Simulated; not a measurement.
**How the enthalpy of formation of CsCl-type NaF (model structure) moves with the method**

No measured value is used here.

```csv
level (code),value (eV/atom)
LDA,-2.760
PBE,-2.550
PBEsol,-2.559
r²SCAN,-2.808
HSE06,-2.657
PBE0,-2.671
```

Formation is from bcc Na and F₂ gas, with static-lattice energies at 0 K. A second code gives formation enthalpies about 0.08 eV per F atom lower. HSE06, PBE0: the Na reference is a metal, where hybrids are sensitive to the k mesh and can open a false gap; NaF itself is an insulator. Values are at the level's own relaxed cell; PBE0 at the r²SCAN cell. The program's density-functional and Hartree–Fock values are scalar-relativistic unless marked +SOC, with PAW data made under PBE.

A model structure was made by putting elements into a prototype or built by hand; it is no filed structure, need not be a known phase, and can be a saddle point held by its symmetry.

The program is a code for electronic structure.
